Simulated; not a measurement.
Results of dielectric-dependent PBEsol hybrid (plane waves, PAW) for GeTe (Fm-3m, No. 225, 2 atoms in the cell; start mp-2612).

Numerical settings: plane-wave cutoff 460 eV, 8×8×8 k mesh, Fermi–Dirac smearing 0.01 eV, scalar-relativistic PAW data made under PBE.

Cell (relaxed with PBEsol):

```cif
data_Ge4Te4
_chemical_formula_sum 'Ge4 Te4'
_space_group_name_H-M_alt 'Fm-3m'
_space_group_IT_number 225
_space_group_name_Hall '-F 4 2 3'
_cell_length_a 5.90540
_cell_length_b 5.90540
_cell_length_c 5.90540
_cell_angle_alpha 90.000
_cell_angle_beta 90.000
_cell_angle_gamma 90.000
loop_
_atom_site_label
_atom_site_type_symbol
_atom_site_symmetry_multiplicity
_atom_site_Wyckoff_symbol
_atom_site_fract_x
_atom_site_fract_y
_atom_site_fract_z
_atom_site_occupancy
Ge1 Ge 4 a 0.00000 0.00000 0.00000 1
Te1 Te 4 b 0.50000 0.50000 0.50000 1
```
(The calculation used a cell of 2 atoms; values per cell refer to that cell.)

Problem. Estimate the band gap and Γ–Γ gap that the calculation returns.

Solution. 
band gap: 0.21 eV (on the SCF k mesh)
Γ–Γ gap: 5.52 eV

Spin–orbit coupling is not included; it can close the smallest gap of 0.21 eV.

Static lattice: no zero-point or thermal effects.

A start named mp-… is a Materials Project structure, which need not be a measured phase.
